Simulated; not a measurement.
Smallest direct gap on the k points sampled of MgC2 (P4₂/mnm, No. 136, 6 atoms in the cell; start mp-29771) at several levels of theory

No measured value is used here.

```json
[
 {"level (code)": "dielectric-dependent PBEsol hybrid", "value (eV)": "4.39"},
 {"level (code)": "HSE06", "value (eV)": "3.86"},
 {"level (code)": "PBE0", "value (eV)": "4.58"},
 {"level (code)": "r²SCAN0", "value (eV)": "?"}
]
```

### Question
Complete the blanks.

### Answer

- r²SCAN0, value (eV): 4.77

At these levels the smallest gap is indirect and lower: dielectric-dependent PBEsol hybrid 4.18, HSE06 3.67, PBE0 4.41, r²SCAN0 4.61 eV. Computed values are for a static lattice.  The dielectric-dependent PBEsol hybrid took an exact-exchange fraction of 0.233 (1/ε∞ as computed). Values are at the PBEsol cell. Cutoffs differ between the levels. The program's density-functional and Hartree–Fock values are scalar-relativistic unless marked +SOC, with PAW data made under PBE.

A start named mp-… is a Materials Project structure, which need not be a measured phase.
